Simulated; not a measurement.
Take AlN in the wurtzite structure (space group P6_3mc, No. 186; a = 3.1138 Å, c = 4.9836 Å) as the base.

Levels (PAW): PBEsol (420 eV, no spin-orbit coupling); r2SCAN (500 eV, no SOC); HSE06 (420 eV, no spin-orbit coupling).

One geometry, relaxed with PBEsol, under each level:

```csv
level,band gap,lowest conduction level above the VBM at special points,electron mass,pressure
PBEsol,4.09 eV,Γ 4.09 eV; K 4.89 eV; L 5.17 eV; M 5.67 eV,–,0.00 GPa
r2SCAN,4.82 eV,Γ 4.82 eV; K 5.69 eV; L 5.97 eV; M 6.44 eV,0.30 mₑ (at Γ),-1.18 GPa
HSE06,___,___,–,–
```

### Question
Give the withheld HSE06 results.

### Answer

- HSE06, band gap: 5.54 eV
- HSE06, lowest conduction level above the VBM at special points: Γ 5.54 eV; K 6.34 eV; L 6.64 eV

Single points use the geometry relaxed with PBEsol. Their cutoffs differ, which shifts pressures a little. Masses are band curvatures over ±0.01 Å⁻¹ around the edge. No phonon test of stability was made.
